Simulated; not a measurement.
Start from GaCuSe2 in the chalcopyrite structure (space group I-42d, No. 122; a = 5.608 Å, c = 11.096 Å).

The values are results of r2SCAN, scalar-relativistic without spin-orbit coupling, earlier PAW set, not measurements.

Its conduction minimum is a single valley at Γ with mass 0.077 mₑ.

The change: 1.22 electrons added to each primitive cell of 8 atoms, a density of 7.0×10^21 cm⁻³, with a uniform compensating background at fixed cell with the atoms relaxed, and a 300 K Fermi–Dirac width.

Problem. Where would a parabolic band put the Fermi level, and where does the calculation put it?

Solution. k_F = (3π²n)^(1/3) = 0.592 Å⁻¹, so ħ²k_F²/2m = 17 eV above the band edge at zero temperature. The calculation gives 1.40 eV (to 0.05 eV): the band is strongly non-parabolic or higher valleys fill at this density.

Charged cell with a jellium background: band edges are those of the host's band count, energies are not comparable with the neutral cell, and many-body gap narrowing is missing. The levels and masses belong to the bands next to the band gap. Masses are band curvatures over ±0.01 Å⁻¹ around the edge. Stability against distortions was not tested. The final runs are not spin-polarised.
